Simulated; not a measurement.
## FeS2, response to strain

Consider FeS$_{2}$ (space group Pnnm, No. 58; non-magnetic).

```
CELL_PARAMETERS angstrom
      4.36746     0.00000     0.00000
      0.00000     5.33315     0.00000
      0.00000     0.00000     3.34448
ATOMIC_POSITIONS crystal
  Fe 0.50000 0.50000 0.50000
  Fe 0.00000 0.00000 0.00000
  S  0.70718 0.87440 0.50000
  S  0.20718 0.62560 0.00000
  S  0.79282 0.37440 0.00000
  S  0.29282 0.12560 0.50000
```

Cartesian axes are those of the cell as printed.

Strains are applied to the cell and any free atomic positions relax; under biaxial strain the out-of-plane vector relaxes too.

The values are results of PBEsol, PAW, 420 eV (scalar-relativistic without spin-orbit coupling), earlier PAW set, not measurements.

Notes on the quantities. pressure: mean of the normal stresses, compression positive.

| change | pressure | band gap | smallest direct gap | volume per atom |
|---|---|---|---|---|
| base | 0.00 GPa | 0.91 eV | 1.23 eV | 12.98 Å³ |
| biaxial strain −1.07 %, plane normal [001], relaxed out of plane | 2.87 GPa | 1.01 eV | 1.29 eV | 12.78 Å³ |
| biaxial strain +3.21 %, plane normal [001], relaxed out of plane | -7.01 GPa | 0.63 eV | 0.96 eV | 13.61 Å³ |
| isotropic strain −5.34 % | 41.99 GPa | 1.10 eV | 1.37 eV | 11.01 Å³ |
| isotropic strain +0.74 % | ? | ? | ? | 13.27 Å³ |
| tensor shear ε_xy = −2.93 % | 0.72 GPa | 0.86 eV | 1.09 eV | 12.97 Å³ |
| tensor shear ε_xy = +0.28 % | 0.01 GPa | 0.90 eV | 1.22 eV | 12.98 Å³ |

Problem. What belongs in the blanks?

Solution. 
- isotropic strain +0.74 %, pressure: -3.64 GPa
- isotropic strain +0.74 %, band gap: 0.87 eV
- isotropic strain +0.74 %, smallest direct gap: 1.18 eV

No phonon test of stability was made. Seeded moments were not kept for the base. The final runs are not spin-polarised.
